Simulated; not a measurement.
Cost and result by functional for the adsorption energy of H on the 1x1 (100) surface of rock-salt PbS (cut with top plane Pb + S), one in a 2x2 cell, started at the site 'bridge Pb-S (span 3.0 Å)', in the program (plane waves, PAW). Single points on the PBE structure, on one kind of machine; costs are rough ratios of the slab run's core time (references not counted) to the cheapest single point. r2SCAN's cost holds its higher cutoff (500 against 420 eV). Differences are taken against r2SCAN for comparison alone: no measured value is at hand, so the table doesn't rank accuracy. The points keep PBE's geometry, so the relaxation of a polaron and the settling of charge on one site are left out.

Host crystal: rock-salt PbS, with a band gap (PBE, scalar-relativistic without spin-orbit coupling).

Slab: 25 atoms, 5.8 Å thick at the start under the adsorbate (thin: gaps and levels are the slab's own); k 3x3x1, smearing 0.01 eV, dipole-corrected; 8 atoms held, the rest relaxed; held to the start's symmetry, so lower structures may exist; spin-polarised, no spin-orbit, no U, no dispersion correction. The slab shows no gap over 0.04 eV on its mesh. The starting moment vanished. At the end it is bonded to S. In PBE it is, or lies within 0.03 eV of, the lowest of the starts that converged. These notes are the PBE run's. RPBE: The program's check for a lower electronic state was not made. r2SCAN: The program's check for a lower electronic state was not made. Adsorption energies are against ½ H2(g). A negative adsorption energy means that the adsorbate is more stable on the surface than in its reference.

```csv
functional,relative cost,adsorption energy (eV),less r2SCAN (eV)
RPBE,1,0.89,0.00
r2SCAN,2,0.89,0.00
PBE (the relaxed run's value),–,0.73,-0.16
```

The values span 0.17 eV, while the single points' costs differ by a factor of roughly 2. Differences are of unrounded values.

The program is a code for electronic structure.
